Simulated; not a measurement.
In a bare Nb wire along [111], 7 atoms a period, spin-degenerate bands cross the Fermi level 9 times between Γ and the zone edge.

These are PBE (plane waves to 420 eV, PAW) values and carry that method's errors. Mesh 1×1×22. No spin polarisation, so a magnetic state wasn't tested. Isolated but for its images some 11 Å away. An idealised model, cut from the bulk lattice. Only distortions within the start's symmetry and period were free. Values not marked SOC lack spin–orbit coupling.

Problem. What are the conductance and the two-terminal resistance of a perfect, endless piece?

Solution. Each crossing on the half of the zone with k > 0 has a partner at −k, so it gives one mode in each direction. Counting spin there are 18 modes, each carrying e²/h = 38.74 μS. G = 18 × 38.74 = 697.3 μS and R = 1/G = 1.43 kΩ, whatever the length. Scattering by phonons, roughness and contacts can only raise R.
